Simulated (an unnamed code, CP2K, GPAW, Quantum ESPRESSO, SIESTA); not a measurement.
## One structure in several programs: BaIn3Pt (I4mm, 5 atoms in the cell)

Self-consistent single point.

```
BaIn3Pt
1.0
   -2.43916     2.43916     5.92728
    2.43916    -2.43916     5.92728
    2.43916     2.43916    -5.92728
Ba In Pt
1 3 1
Direct
  0.99738   0.99738   0.00000
  0.73808   0.23808   0.50000
  0.23808   0.73808   0.50000
  0.39890   0.39890   0.00000
  0.62757   0.62757   0.00000
```

Shared settings, as the unnamed code writes them: kpoints.mp_grid.grid = 5 5 5; scf.occupations.method = gaussian; scf.occupations.width = 0.05 eV. Potentials and cutoffs stand in the table.

```
code                                                                                                                                      model  pressure (GPa)  largest force (eV/Å)       cutoff
----------------  -----------------------------------------------------------------------------------------------------------------------------  --------------  --------------------  -----------
Quantum ESPRESSO                                                                           PBEsol, GBRV 1.5 ultrasoft (PBESOL) pseudopotentials           -4.78                 0.157        40 Ry
unnamed                                                                                                         PBEsol, PAW files made with PBE           -4.01                 0.144       420 eV
SIESTA            GGA PBEsol, numerical atomic orbitals DZP, PseudoDojo PBEsol standard norm-conserving potentials (rewritten from UPF to PSML)           -1.60                 0.181  grid 350 Ry
CP2K                                                                 PBEsol, GPW, DZVP-MOLOPT-SR-GTH basis, GTH-PBE potentials (GTH_POTENTIALS)           -3.21                 0.101  grid 500 Ry
GPAW                                                                                      PBEsol, GPAW PAW datasets PBEsol (made by gpaw-setup)           -4.08                 0.119       600 eV
```

Size of the force on each atom (eV/Å): Sizes of forces hide their directions.

| code | Ba1 | In2 | In3 | In4 | Pt5 |
|---|---|---|---|---|---|
| Quantum ESPRESSO | 0.002 | 0.101 | 0.101 | 0.157 | 0.044 |
| unnamed code | 0.004 | 0.087 | 0.087 | 0.144 | 0.026 |
| SIESTA | 0.007 | 0.093 | 0.093 | 0.181 | 0.013 |
| CP2K | 0.001 | 0.070 | 0.070 | 0.101 | 0.033 |
| GPAW | 0.011 | 0.081 | 0.081 | 0.119 | 0.055 |

On the unnamed code's run: spin-orbit coupling is off. Spin polarisation is off.

The spread over the programs that give each value: pressure within 3.18 GPa; largest force within 0.080 eV/Å.

SIESTA and CP2K use small atom-centred bases, whose incompleteness enters pressures, forces and empty levels differently from a plane-wave cutoff. The unnamed code's pressure is given at a fixed set of plane waves, as the other plane-wave codes print theirs. In the pressure, SIESTA (by 2.48) lies more than 1 GPa from the median of the plane-wave programs.

The starting cell comes from a database of computed structures (which also holds hypothetical and non-ambient phases and stackings), without a prior relaxation at this level. Its lattice was rescaled by a random factor within 2.5 % of one.

Keys are those of the unnamed code.
